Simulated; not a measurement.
Adsorption energy and surface dipole of N on the 1x1 (001) surface of tetragonal MoSi2 (cut with top plane Si), one in a 2x2 cell, started at the site 'bridge Si-Si (span 3.2 Å)', worked from the runs' numbers; total energies count from the potentials' own zero.

Host crystal: tetragonal MoSi2, a metal or without a clear band gap (PBE).

Method: PBE (plane waves to 420 eV, PAW).

Model: 25-atom slab, 6.3 Å thick at the start under the adsorbate (thin: gaps and levels are the slab's own), 5x5x1 mesh, Fermi-Dirac 0.1 eV, dipole correction, 12 atoms held, the rest relaxed; held to the start's symmetry, so lower structures may exist; no spin, no spin-orbit, no U, no dispersion correction. At the end it is bonded to 2 Mo + 2 Si. In PBE it is, or lies within 0.03 eV of, the lowest of the starts that converged.

```json
[
 {"quantity": "slab with the adsorbate", "value": "-50205.887 eV"},
 {"quantity": "clean slab, same cell and mesh", "value": "-49821.274 eV"},
 {"quantity": "reference, ½ N2(g)", "value": "-384.013 eV"},
 {"quantity": "area of the cell", "value": "41.40 Å²"},
 {"quantity": "change of the step from the bottom to the top vacuum level", "value": "-0.086 eV"}
]
```

Problem. What is the adsorption energy against this reference?

Solution. E(slab + adsorbate) − E(slab) − E(reference) = -0.60 eV, so in this state the adsorbate is more stable than in the reference, at a coverage of 2.42 a nm².
